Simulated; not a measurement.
A periodic model of liquid or glassy (it is in mid-quench) Hf16Ti2O36: The frame is taken from the quench, at a set temperature of 1485 K (mean kinetic temperature of the ramp that ends there 1615 K), run with the CHGNet potential and a short-range wall. O atoms were pushed apart under 1.9 Å during the dynamics, to hinder bonds among them. The volume is set by the preparation, not predicted. It is a model cell: composition and starting density were chosen by hand, and all elements were melted together. The stretch lasted under a few ps.

```xyz
54
Lattice="8.8840 0.0000 0.0000 0.0000 8.8840 0.0000 0.0000 0.0000 8.8840" Properties=species:S:1:pos:R:3 pbc="T T T"
Hf     5.5531     5.2713     8.0043
Hf     2.8798     5.0743     6.2295
Hf     7.0546     7.9826     7.4979
Hf     0.0049     8.8413     1.2131
Hf     5.3301     3.0767     5.5239
Hf     7.9985     5.7060     4.9268
Hf     3.8335     1.3061     2.3513
Hf     2.0281     6.1735     3.0690
Hf     0.0465     5.3687     8.1747
Hf     2.7354     7.2857     0.1423
Hf     3.1054     4.2193     0.8716
Hf     2.5277     1.7233     7.6793
Hf     4.5133     8.5541     5.4780
Hf     6.6215     2.5568     0.2510
Hf     0.7348     8.8713     4.8187
Hf     5.6667     7.0836     2.0522
Ti     6.8414     1.5510     3.6367
Ti     1.4637     2.7707     4.3421
O      7.3632     8.5161     2.5388
O      6.0420     6.8673     0.1706
O      3.0300     3.4906     5.2396
O      3.9660     2.2855     0.3484
O      1.1257     1.5460     6.0690
O      0.7519     5.6001     6.3529
O      8.6200     7.3305     8.6354
O      0.9629     4.6840     4.0813
O      5.7691     3.2738     7.5167
O      5.2778     7.4890     6.8724
O      1.9990     3.6334     7.8781
O      2.9701     6.5884     4.8244
O      1.5644     7.8302     2.0020
O      4.6965     8.3583     3.3108
O      5.2040     4.2547     0.9918
O      4.0542     1.4621     6.3529
O      3.9229     8.6185     0.9350
O      7.1224     3.1946     4.3410
O      7.7463     0.9171     8.4481
O      2.2535     2.8033     2.5503
O      3.8245     6.1564     1.7939
O      3.3974     5.5211     8.0851
O      6.2346     1.5139     1.7828
O      0.0730     1.4878     3.6921
O      4.9857     2.1736     3.7572
O      8.1216     7.6353     5.9459
O      0.2831     6.9504     3.8120
O      7.8188     4.1725     0.4577
O      6.3867     0.7943     5.7025
O      2.5534     0.7103     4.0185
O      1.3282     1.0232     0.4519
O      7.1144     5.6224     7.0014
O      2.6348     8.1259     7.2311
O      1.4490     5.3809     0.7642
O      6.5886     5.6869     3.3787
O      4.8040     5.0137     6.0124
```

All values below come from PBE, scalar-relativistic without spin-orbit coupling (plane waves to 420 eV, PAW). Sampling: the zone centre alone; Fermi-Dirac width 0.1 eV; no spin polarisation.

Q: What static pressure (without the ions' kinetic part) does the frame have on this sampling and cutoff?

A: 2.12 GPa

Q: Give the forces on the atoms.

A: 
| atom | Fx | Fy | Fz |
|---|---|---|---|
| Hf1 | -2.52 | -1.19 | 0.94 |
| Hf2 | -3.77 | 2.94 | -1.06 |
| Hf3 | 0.48 | 3.27 | -0.10 |
| Hf4 | -2.14 | -1.29 | -0.06 |
| Hf5 | -1.11 | -0.78 | 0.81 |
| Hf6 | 0.46 | 0.85 | -2.03 |
| Hf7 | -0.42 | -1.86 | -0.99 |
| Hf8 | -1.03 | 0.73 | 1.66 |
| Hf9 | -0.22 | -1.12 | 1.18 |
| Hf10 | 0.03 | 2.87 | 0.67 |
| Hf11 | 1.80 | -3.49 | -0.61 |
| Hf12 | -0.56 | -1.84 | 1.22 |
| Hf13 | -1.78 | 1.43 | -1.09 |
| Hf14 | 0.38 | 1.44 | -0.37 |
| Hf15 | 0.54 | -1.25 | 0.22 |
| Hf16 | 1.35 | -0.40 | 4.43 |
| Ti17 | -0.22 | -1.56 | -0.55 |
| Ti18 | 1.18 | 0.67 | -1.59 |
| O19 | 0.02 | -0.37 | 0.33 |
| O20 | 1.26 | 1.06 | 0.25 |
| O21 | -0.12 | -2.91 | -1.59 |
| O22 | -1.70 | -0.11 | 0.51 |
| O23 | -0.10 | 0.58 | -0.41 |
| O24 | 0.68 | -0.96 | 0.60 |
| O25 | 1.50 | -0.50 | 1.38 |
| O26 | -0.34 | -2.65 | -0.42 |
| O27 | 0.38 | -0.83 | -1.53 |
| O28 | -1.05 | -0.86 | -0.60 |
| O29 | -0.14 | -0.33 | -0.01 |
| O30 | -0.04 | 0.49 | -0.89 |
| O31 | 0.64 | -0.77 | -1.30 |
| O32 | 0.51 | 0.68 | 1.61 |
| O33 | -0.21 | 0.82 | -1.21 |
| O34 | 0.14 | -0.01 | 0.18 |
| O35 | 0.58 | -0.25 | -0.26 |
| O36 | 0.20 | 0.60 | 1.56 |
| O37 | -1.58 | -0.55 | 0.20 |
| O38 | 1.19 | 1.23 | -0.06 |
| O39 | -2.46 | -1.27 | 0.52 |
| O40 | 2.10 | 1.45 | 1.73 |
| O41 | -0.89 | 0.46 | 2.21 |
| O42 | -0.92 | -0.48 | -0.39 |
| O43 | -0.70 | -0.31 | 0.11 |
| O44 | 1.17 | 0.69 | -2.07 |
| O45 | 0.28 | 1.01 | 0.93 |
| O46 | -0.20 | -1.03 | -1.11 |
| O47 | -0.40 | 0.16 | -2.21 |
| O48 | -0.64 | -0.34 | 0.62 |
| O49 | 2.67 | 1.79 | -1.78 |
| O50 | 3.50 | 0.28 | -1.61 |
| O51 | -0.22 | 0.77 | -0.10 |
| O52 | 0.17 | 1.69 | 1.98 |
| O53 | 0.14 | 1.98 | 0.62 |
| O54 | 2.11 | -0.64 | -0.49 |
(forces in eV/Å)
